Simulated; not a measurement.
Strongest site found for several adsorbates on hexagonal WC (0001) (W on top).

Host crystal: hexagonal WC, a metal or without a clear band gap (PBE).

Method: PBE (plane waves to 420 eV, PAW).

Counted are starts at which the adsorbate stayed whole and on top. Thin slabs; no dispersion, zero-point or thermal terms; negative values mean binding.

| adsorbate, area an adsorbate | reference | bonded to | E_ads (eV) | shortest bond to the host (Å) |
|---|---|---|---|---|
| F, 30 Å² | ½ F2(g) | 3 W | -3.79 | 2.23 |
| S, 7 Å² | ⅛ S8(g) | 3 W | … | 2.38 |
| S, 15 Å² | ⅛ S8(g) | 3 W | … | 2.40 |
| O, 15 Å² | ½ O2(g) | 3 W | … | 2.04 |
| N, 7 Å² | ½ N2(g) | 3 W | … | 2.00 |
| S, 30 Å² | ⅛ S8(g) | 3 W | -3.51 | 2.43 |
| O, 7 Å² | ½ O2(g) | 3 W | -4.43 | 2.07 |
| Sc, 30 Å² | an atom of hcp Sc | 3 W | 0.29 | 2.79 |
| H, 30 Å² | ½ H2(g) | 3 W | -0.89 | 1.97 |

Fill in the missing entries.


- S, 7 Å², E_ads (eV): -2.47
- S, 15 Å², E_ads (eV): -3.09
- O, 15 Å², E_ads (eV): -4.55
- N, 7 Å², E_ads (eV): -1.12
